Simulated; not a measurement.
Structure of partly ordered Al32O48 on bcc W (110) (periodic cell): The frame is taken from a snapshot of dynamics held at 1350 K (mean kinetic temperature of the stretch 1440 K), run with the CHGNet potential and a short-range wall. O atoms were pushed apart under 1.9 Å during the dynamics, to hinder bonds among them. The film was packed at a set density and make-up, and crystal atoms are held in the hot stages. The stretch lasted under a few ps.

```xyz
128
Lattice="9.5529 0.0000 0.0000 0.0000 9.0065 0.0000 0.0000 0.0000 19.7246" Properties=species:S:1:pos:R:3 pbc="T T T"
W      1.5460     8.8804     0.0811
W      0.1045     1.9474     0.5278
W      1.6319     4.4042     0.3817
W      0.0226     6.5245     0.4988
W      4.5778     8.9311     0.6802
W      3.2023     2.1895     0.2817
W      5.1509     4.3699     0.4395
W      3.1458     6.5116     0.3468
W      7.7355     8.8840     0.4266
W      6.5042     1.9566     0.4289
W      8.0368     4.2351     0.1845
W      6.4279     6.6900     0.4299
W      0.0000     0.0000     2.5516
W      1.5921     2.2516     2.5516
W      0.0000     4.5033     2.5516
W      1.5921     6.7549     2.5516
W      3.1843     0.0000     2.5516
W      4.7764     2.2516     2.5516
W      3.1843     4.5033     2.5516
W      4.7764     6.7549     2.5516
W      6.3686     0.0000     2.5516
W      7.9607     2.2516     2.5516
W      6.3686     4.5033     2.5516
W      7.9607     6.7549     2.5516
W      1.5921     0.0000     4.8033
W      0.0000     2.2516     4.8033
W      1.5921     4.5033     4.8033
W      0.0000     6.7549     4.8033
W      4.7764     0.0000     4.8033
W      3.1843     2.2516     4.8033
W      4.7764     4.5033     4.8033
W      3.1843     6.7549     4.8033
W      7.9607     0.0000     4.8033
W      6.3686     2.2516     4.8033
W      7.9607     4.5033     4.8033
W      6.3686     6.7549     4.8033
W      0.0059     0.1231     7.1339
W      1.6180     2.2761     7.0155
W      9.3708     4.4871     6.9912
W      1.3796     6.8869     6.8308
W      3.1963     0.2086     7.2052
W      4.6617     2.5206     6.7880
W      3.2379     4.6026     7.0050
W      4.9481     6.9535     6.8499
W      6.4706     8.9120     6.9465
W      8.1007     2.2322     6.9770
W      6.3962     4.6319     7.0049
W      8.1272     6.8307     7.3191
Al     4.7315     6.8605    12.0589
Al     2.0387     5.5204    13.2219
Al     1.6300     2.3362    17.3195
Al     8.0575     8.6508     9.4669
Al     9.4868     8.2737    16.7848
Al     9.4774     2.7354    14.7922
Al     4.6476     8.6006     9.3013
Al     6.2386     1.6393    11.4358
Al     8.1632     7.4097    12.6950
Al     1.5208     1.1087     9.5036
Al     7.0432     2.9994     9.1549
Al     1.4586     7.5862    11.1434
Al     8.9436     4.4541    17.3864
Al     3.1090     4.7051    17.6493
Al     2.7916     8.2915    16.9420
Al     1.5067     5.2237     9.3520
Al     4.6857     1.6103    16.9096
Al     0.0008     1.2053    11.8855
Al     9.5424     3.5295    11.2543
Al     6.0597     2.7667    14.5696
Al     7.9074     0.2851    14.5912
Al     3.1881     2.5481    14.2788
Al     3.0336     3.4379    11.2003
Al     4.7240     8.6230    14.2745
Al     8.1702     5.8041    10.6894
Al     7.7836     1.7436    16.9877
Al     1.6378     8.4470    14.1362
Al     3.3034     0.4096    12.0814
Al     4.6953     5.2479    14.8926
Al     6.3995     4.6904    12.5382
Al     4.8883     4.8869     9.9118
Al     8.9303     6.0846    15.0767
O      3.1527     0.3641    14.1615
O      6.2887     2.0059    17.7425
O      9.3559     2.5375    17.0921
O      6.7631     6.5001    12.0228
O      4.8838     4.7234    11.6437
O      1.3611     4.3399    17.2796
O      1.4154     0.5615    17.7067
O      6.2931     4.6369    14.5623
O      8.2068     0.3166    12.7211
O      1.9784     2.2694    15.5683
O      5.0465     8.9067    12.3949
O      2.9632     7.0418    12.3427
O      0.0765     2.4536    13.0118
O      3.3925     2.2940    12.4602
O      5.4825     2.8477    10.2181
O      7.7418     2.1584    15.2651
O      4.3889     9.0004    16.7217
O      3.3497     4.6169    14.0343
O      3.4442     2.7847    17.8414
O      4.9078     6.9172    10.2285
O      9.2930     4.4151    15.0068
O      4.3082     5.3853    16.6054
O      1.5753     4.4541    11.9444
O      9.1425     6.3861    16.9002
O      6.3011     2.7574    12.7972
O      8.0456     2.0614    10.6543
O      1.9420     7.5197    15.8274
O      7.7417     7.0732    14.3471
O      6.8307     4.6312     9.5574
O      7.9259     0.0510    16.9177
O      3.4678     7.0714    18.0892
O      2.9164     8.8566    10.3344
O      6.2158     0.2593    14.5627
O      0.2052     0.2293    15.0735
O      1.3038     2.3970    10.8086
O      0.8718     6.7357    13.8936
O      0.2101     0.0220    10.2363
O      1.5056     0.0707    12.4573
O      8.1425     4.5466    11.9841
O      3.0925     4.4231     9.7798
O      9.3395     6.8564    11.5898
O      4.7915     6.8282    14.1992
O      4.6033     2.4725    15.2941
O      8.2598     6.9468     9.3195
O      6.2226     0.0754     9.8247
O      9.4837     4.6485     9.8466
O      1.5714     6.9472     9.4914
O      7.2659     4.7916    17.8833
```

All values below come from PBE, scalar-relativistic without spin-orbit coupling (plane waves to 420 eV, PAW). Sampling: a 2×2×1 Γ-centred mesh; Fermi-Dirac width 0.1 eV; no spin polarisation.

Q: What static pressure (without the ions' kinetic part) does the frame have on this sampling and cutoff?

A: 0.53 GPa

Q: Which atoms bear the largest forces, and how large is the r.m.s. force component?

A: W5 (5.68 eV/Å along [0.38, 0.00, -0.93]), Al68 (5.52 eV/Å along [0.91, 0.08, -0.42]), W10 (4.77 eV/Å along [-0.47, 0.63, -0.62]), W42 (4.55 eV/Å along [0.37, -0.58, 0.72]), W40 (4.39 eV/Å along [0.66, -0.22, 0.72]), Al63 (4.36 eV/Å along [0.71, 0.17, 0.68]), O109 (3.98 eV/Å along [-0.23, 0.97, -0.13]), Al75 (3.84 eV/Å along [-0.44, -0.51, 0.74]). The r.m.s. component is 1.33 eV/Å.
